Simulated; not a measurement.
Take PbTiO3 (space group P4mm, No. 99; a = 3.860 Å, c = 4.260 Å) as the base.

The change: hydrostatic tension (pressure −1 GPa).

Levels (PAW): PBEsol (420 eV, scalar-relativistic without spin-orbit coupling); PBEsol+SOC (420 eV, with spin-orbit coupling).

The geometry is relaxed with PBEsol.

- PBEsol width of the top valence band: 1.57 eV
- PBEsol lowest conduction level above the VBM at special points: Z 1.77 eV; Γ 1.77 eV; M 2.82 eV; X 2.86 eV
- PBEsol pressure: -1.00 GPa

With PBEsol+SOC at the same geometry, the width of the top valence band decreases by 0.02 eV, from 1.57 eV to 1.55 eV; the lowest conduction level above the VBM at special points changes from Z 1.77 eV; Γ 1.77 eV; M 2.82 eV; X 2.86 eV to Z 1.75 eV; Γ 1.75 eV; M 2.65 eV; X 2.60 eV; the pressure drops by 0.126 GPa, from -1.00 GPa to -1.12 GPa.

Single points use the geometry relaxed with PBEsol. Differences between runs with and without spin-orbit coupling are approximate. With Pb present, leaving out spin-orbit coupling can change the band edges. The levels and masses belong to the bands next to the band gap. Load acts through the strain it causes; cell and atoms are relaxed under it. Whether these cells are dynamically stable was not tested. The runs without spin-orbit coupling are not spin-polarised.
